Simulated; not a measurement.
Start of a relaxation of fcc Al (1 1 1) on wurtzite GaN (0 0 1), 1 Sn added to 3 surface sites at each interface (film strained to the substrate, faces as cut), prepared with a machine-learned potential:

```
CELL_PARAMETERS angstrom
      5.57456     0.00000     0.00446
     -2.78728     4.82771    -0.00123
      0.95331    -1.87156    29.63256
ATOMIC_POSITIONS crystal
  Ga 0.96520 0.24626 0.03437
  Ga 0.41442 0.11856 0.03524
  Ga 0.64704 0.67295 0.03064
  Ga 0.33490 0.38231 0.12629
  Ga 0.66656 0.04436 0.12642
  Ga 0.00120 0.71282 0.12501
  N  0.99851 0.36795 0.10563
  N  0.33680 0.04336 0.10586
  N  0.66727 0.70488 0.10445
  N  0.33654 0.40639 0.19244
  N  0.66925 0.07150 0.19252
  N  0.00257 0.73860 0.19163
  Ga 0.00313 0.41477 0.21394
  Ga 0.33549 0.07983 0.21390
  Ga 0.67096 0.74714 0.21415
  Ga 0.33775 0.44728 0.30203
  Ga 0.67119 0.11415 0.30189
  Ga 0.00472 0.78074 0.30203
  N  0.00424 0.43915 0.27969
  N  0.33713 0.10528 0.27968
  N  0.67114 0.77206 0.27983
  N  0.33866 0.47245 0.36765
  N  0.67203 0.13901 0.36750
  N  0.00537 0.80571 0.36759
  Ga 0.00528 0.48090 0.38992
  Ga 0.33915 0.14741 0.38988
  Ga 0.67265 0.81475 0.38995
  Ga 0.34183 0.51931 0.47780
  Ga 0.67042 0.18149 0.47854
  Ga 0.00935 0.84891 0.47849
  N  0.00565 0.50718 0.45519
  N  0.34013 0.17384 0.45515
  N  0.67389 0.84163 0.45526
  N  0.32469 0.52563 0.54260
  N  0.69152 0.21607 0.54389
  N  0.00573 0.89537 0.54352
  Al 0.00791 0.73166 0.65166
  Al 0.45663 0.64423 0.64964
  Al 0.00810 0.21912 0.55838
  Al 0.54741 0.17826 0.64948
  Al 0.31486 0.36752 0.72597
  Al 0.83206 0.39577 0.72963
  Al 0.32394 0.88458 0.73162
  Al 0.81174 0.89065 0.72707
  Al 0.66068 0.08912 0.81139
  Al 0.15519 0.08829 0.80928
  Al 0.65681 0.58801 0.80680
  Al 0.16159 0.58986 0.81258
  Al 0.98767 0.78892 0.89048
  Al 0.49767 0.79570 0.89624
  Al 0.98818 0.28212 0.89298
  Al 0.49038 0.29269 0.88788
  Sn 0.67428 0.55908 0.56870
  Sn 0.14797 0.66991 0.97370
```

All values below come from PBE (plane waves to 420 eV, PAW). No spin–orbit coupling; the runs are not spin-polarised. Its k-point mesh 6×6×1, Fermi–Dirac width 0.05 eV.

Held fixed: cell quantities a, b, gamma; free forces relaxed under 0.04 eV/Å.

What does it relax into, and how much energy is released?

The energy falls by 5.597 eV, and the end has space group P1.

```
CELL_PARAMETERS angstrom
      5.57419     0.00061     0.06464
     -2.78648     4.82640    -0.13114
      1.27297    -2.48372    29.56144
ATOMIC_POSITIONS crystal
  Ga 0.03079 0.24172 0.03530
  Ga 0.43051 0.04860 0.03520
  Ga 0.64723 0.64471 0.03471
  Ga 0.37180 0.37082 0.12557
  Ga 0.70482 0.03688 0.12553
  Ga 0.03839 0.70176 0.12239
  N  0.03753 0.35206 0.10270
  N  0.37473 0.02620 0.10267
  N  0.70091 0.68924 0.10270
  N  0.37388 0.41352 0.19220
  N  0.70711 0.08007 0.19218
  N  0.04053 0.74575 0.19048
  Ga 0.04111 0.42891 0.21346
  Ga 0.37271 0.09200 0.21347
  Ga 0.70970 0.76051 0.21347
  Ga 0.37738 0.48439 0.30229
  Ga 0.71076 0.15104 0.30230
  Ga 0.04411 0.81790 0.30257
  N  0.04336 0.47095 0.28048
  N  0.37617 0.13647 0.28048
  N  0.71068 0.80372 0.28048
  N  0.37957 0.52763 0.36933
  N  0.71299 0.19423 0.36935
  N  0.04641 0.86113 0.36950
  Ga 0.04697 0.54162 0.39131
  Ga 0.38051 0.20862 0.39130
  Ga 0.71354 0.87494 0.39130
  Ga 0.38526 0.59919 0.48034
  Ga 0.71641 0.26754 0.48028
  Ga 0.04798 0.93040 0.48029
  N  0.04951 0.58487 0.45833
  N  0.38224 0.25144 0.45831
  N  0.71583 0.91846 0.45831
  N  0.37069 0.64238 0.54749
  N  0.71844 0.29380 0.54733
  N  0.06679 0.99033 0.54746
  Al 0.38803 0.05295 0.65723
  Al 0.05022 0.38616 0.65690
  Al 0.05237 0.32075 0.56587
  Al 0.38597 0.98763 0.56613
  Al 0.21923 0.26766 0.73193
  Al 0.72262 0.26945 0.73206
  Al 0.21957 0.76573 0.73208
  Al 0.72008 0.76434 0.72617
  Al 0.55784 0.98313 0.80989
  Al 0.05216 0.98360 0.80972
  Al 0.55750 0.48873 0.80971
  Al 0.05571 0.48772 0.81397
  Al 0.88874 0.70788 0.89236
  Al 0.39492 0.70766 0.89297
  Al 0.89052 0.20301 0.89316
  Al 0.39149 0.20384 0.88988
  Sn 0.72011 0.66708 0.58673
  Sn 0.05093 0.60435 0.97639
```
